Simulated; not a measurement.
System: AlB2-type YGa2. Method: PBE (PAW).

Run with plane-wave cutoff 500 eV, scalar-relativistic PAW data made under PBE.

Computed at the level's own relaxed cell.

Predict the volume per atom, lattice constant a and lattice parameter c.


- volume per atom = 21.11 Å³/atom
- lattice constant a = 4.222 Å
- lattice parameter c = 4.103 Å

The computed numbers hold no vibrational or temperature effects.

The result took very roughly 110 core-seconds.

The program is a code for electronic structure.
